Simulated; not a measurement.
Take Zn in the hcp (Mg type) structure (space group P6_3/mmc, No. 194; a = 2.647 Å, c = 4.679 Å) as the base.

Structures relaxed with r2SCAN, no spin-orbit coupling.

Base:

Simulated powder pattern, Cu Kα1, λ = 1.54056 Å (kinematic, ideal powder, no thermal factors, no anomalous dispersion; the 14 strongest lines at most, above 2 %, up to 2θ = 90°):

```csv
2θ (°),I/Imax (%),hkl
38.44,33,(002)
39.27,23,(100)
43.95,100,(101)
56.13,16,(102)
71.19,15,(110)
73.36,20,(103)
82.36,3.2,(004)
83.93,18,(112)
84.46,2.2,(200)
87.57,12,(201)
```

Perturbation: Cu replaces 50.0 % of the Zn, ordered in a cell of 8 atoms (starting symmetry Amm2) and fully relaxed.

Starting cell:

```yaml
crystal:
  lattice:
    - [0.00000, 0.00000, -4.52330]
    - [-2.55850, -4.43146, 0.00000]
    - [-2.55850, 4.43146, 0.00000]
  atoms:
    - { symbol: Cu, position: [0.25000, 0.83333, 0.16667] }
    - { symbol: Zn, position: [0.25000, 0.83333, 0.66667] }
    - { symbol: Cu, position: [0.25000, 0.33333, 0.66667] }
    - { symbol: Cu, position: [0.25000, 0.33333, 0.16667] }
    - { symbol: Zn, position: [0.75000, 0.66667, 0.83333] }
    - { symbol: Zn, position: [0.75000, 0.66667, 0.33333] }
    - { symbol: Zn, position: [0.75000, 0.16667, 0.33333] }
    - { symbol: Cu, position: [0.75000, 0.16667, 0.83333] }
```

After the change:

Simulated powder pattern, Cu Kα1, λ = 1.54056 Å (kinematic, ideal powder, no thermal factors, no anomalous dispersion; the 14 strongest lines at most, above 2 %, up to 2θ = 90°):

```tsv
2θ (°)	d (Å)	I/Imax (%)	hkl
39.79	2.263	11	(004)
39.83	2.261	27	(022)
42.82	2.110	41	(200)
45.44	1.995	54	(104)
45.47	1.993	100	(122)
59.88	1.543	6.0	(204)
59.91	1.543	15	(222)
72.26	1.306	15	(026)
72.34	1.305	7.7	(040)
80.29	1.195	8.9	(304)
80.32	1.194	16	(322)
87.82	1.111	18	(226)
87.89	1.110	9.0	(240)
89.71	1.092	14	(144)
```

The indices refer to each structure's own conventional cell; one index is shown for lines that coincide. The space group is now Amm2 (No. 38).

These are small ordered cells, not random alloys; other orderings at the same x differ. No phonon test of stability was made. The final runs are not spin-polarised.
